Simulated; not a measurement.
**MoS2 under a change: electrons 5.0×10^21 cm⁻³**

Base system: MoS₂ (space group R3m, No. 160; a = 3.1754 Å, c = 18.5860 Å (hexagonal axes); layered, stacked along the Cartesian z axis).

One thing is altered: electron doping at 5.0×10^21 cm⁻³ (0.270 per cell), with a uniform compensating background at fixed cell and a 300 K Fermi–Dirac width.

Computed with r2SCAN+rVV10, no spin-orbit coupling, earlier PAW set. k-mesh 21×21×21 (Γ-centred); smearing 0.0259 eV (Fermi–Dirac).

The gap between the host's bands shrinks by 0.027 eV to 1.00 eV and the gap stays indirect, now T → Γ–S₀ (56 % along) (base: indirect, T → k = (0.143, 0.476, -0.190) in the run's primitive reciprocal basis). The largest internal atomic displacement comes out as 0.010 Å and the Fermi level relative to the doped band's edge (positive inside the band; to 0.05 eV) comes out as +0.30 eV.

Charged cell with a jellium background: band edges are those of the host's band count, energies are not comparable with the neutral cell, and many-body gap narrowing is missing. Stability against distortions was not tested.
